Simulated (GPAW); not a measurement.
# A short convergence ladder for SrF2 (I4mm, 3 atoms in the cell)

```yaml
crystal:
  lattice:
    - [0.00000, 2.88550, 2.88550]
    - [2.88550, 0.00000, 2.88550]
    - [2.88550, 2.88550, 0.00000]
  atoms:
    - { symbol: Sr, position: [0.00866, 0.00866, 0.99134] }
    - { symbol: F, position: [0.25000, 0.25000, 0.25000] }
    - { symbol: F, position: [0.75000, 0.75000, 0.75000] }
```

Base method: PBE, GPAW PAW datasets PBE (gpaw-data 1.0.1) (plane waves; GPAW).

Base settings: mode = pw; ecut = 950 eV; xc = PBE; kpts = 3 3 3; mesh shift (steps) = 0 0 0; occupations.name = fermi-dirac; occupations.width = 0.02 eV; nbands = -8; convergence.density = 1e-05 e/electron; convergence.bands = -6.

Core times come from one kind of shared machine, to one figure; runs under 30 s give none.

**The relaxed cell against the cutoff**

On SrF2 (Fm-3m, 3 atoms in the cell): atoms on their sites.

In this ladder: optimizer = LBFGS; fmax = 0.03 eV/Å.

The mesh stays at the base's, so the ladder's end is converged at best in this setting alone.

Only quantities that move along the ladder and can be compared are tabulated; the gap is left out on so coarse a mesh.

```csv
ecut,relaxed volume (Å³/atom),relaxation steps,core time / last (rough)
475 eV,14.771,5,0.3
570 eV,16.673,3,–
665 eV,16.734,2,–
810 eV,16.505,2,0.3
950 eV,16.533,2,0.4
1140 eV,16.699,2,0.5
1425 eV,16.774,2,0.8
1900 eV,16.802,2,1
```

Coarsest ecut that holds the relaxed volume within 0.084 Å³/atom of the last step, with all finer ones: 1425 eV; the step before is off by 0.10 Å³/atom.

At the lowest cutoff the cell relaxes to a volume 12 % smaller than at the highest.

On the base run: the starting cell has typed, rounded lattice constants, without a prior relaxation at this level. Its lattice was rescaled by up to half a per cent. One atom was moved a little off its site on purpose.
